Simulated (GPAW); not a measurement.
**Parameter sweep on LiI (Fm-3m, 2 atoms in the cell)**

```
CELL_PARAMETERS angstrom
      0.00000     2.93941     2.93941
      2.93941     0.00000     2.93941
      2.93941     2.93941     0.00000
ATOMIC_POSITIONS crystal
  Li 0.00000 0.00000 0.00000
  I  0.50000 0.50000 0.50000
```

Base run A: PBE, GPAW PAW datasets PBE (gpaw-data 1.0.1) (GPAW), self-consistent single point.

Its settings: mode = pw; ecut = 600 eV; xc = PBE; kpts = 5 5 5; mesh shift (steps) = 0 0 0; occupations.name = fermi-dirac; occupations.width = 0 eV; nbands = -4; convergence.density = 1e-05 e/electron; convergence.bands = -2; symmetry.symmorphic = false; symmetry.tolerance = 0.0005; maxiter = 100.

The starting cell comes from a database of computed structures (which also holds hypothetical and non-ambient phases and stackings), without a prior relaxation at this level. Its lattice was rescaled by a random factor within 2.5 % of one. Spin-orbit coupling is off. Another mesh or the band path of this cell gives a smaller gap, so this value is not converged in the mesh.

```tsv
run	change	pressure (GPa)	gap on the mesh (eV)
A	base	1.76	4.561
B	xc: PBE → PW91; potentials: GPAW PAW datasets PW91 (made by gpaw-setup) [PW91]	1.61	4.557
C	xc: PBE → M06-L [M06-L]	4.97	4.862
D	xc: PBE → SCAN [SCAN]	1.88	5.228
E	xc: PBE → MGGA_X_R2SCAN+MGGA_C_R2SCAN [r2SCAN]	2.00	5.225
F	xc: PBE → vdW-DF (libvdwxc); potentials: GPAW PAW datasets revPBE (gpaw-data 1.0.1) [vdW-DF]	3.35	4.766
G	xc: PBE → vdW-DF2 (libvdwxc) [vdW-DF2]	3.80	4.657
H	xc: PBE → vdW-DF-cx (libvdwxc) [vdW-DF-cx]	1.16	4.636
I	xc: PBE → optB88-vdW (libvdwxc) [optB88-vdW]	1.70	4.675
J	xc: PBE → optPBE-vdW (libvdwxc) [optPBE-vdW]	2.19	4.686
```

Run E against A: The pressure goes from 1.76 to 2.00 GPa and the gap on the mesh goes from 4.561 to 5.225 eV.

Run H against A: The pressure goes from 1.76 to 1.16 GPa and the gap on the mesh goes from 4.561 to 4.636 eV.

Run G against A: The pressure goes from 1.76 to 3.80 GPa and the gap on the mesh goes from 4.561 to 4.657 eV.
